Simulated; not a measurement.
Start from P (space group Cmce, No. 64; a = 3.3510 Å, b = 9.8876 Å, c = 3.8192 Å; layered, stacked along the Cartesian y axis; relaxed with 0.1 eV smearing). Axes: x, y, z lie along a, b, c of the conventional cell.

Calculations: PBEsol-D3(BJ), PAW, 420 eV (no spin-orbit coupling), earlier PAW set.

Perturbation: the symmetric strain tensor [-0.0059 0.0092 -0.0009; 0.0092 0.0082 -0.0067; -0.0009 -0.0067 0.0101]; the atoms relax in the strained cell.

**Question.** Predict the new largest internal atomic displacement, stress and energy relative to the base.

**Answer.** The largest internal atomic displacement comes out as 0.031 Å; the stress (xx, yy, zz, yz, xz, xy; compression positive) is (0.2, -0.7, -0.3, 0.3, 0.2, -0.3) GPa; the energy grows by 1.0 meV/atom.

Whether these cells are dynamically stable was not tested.
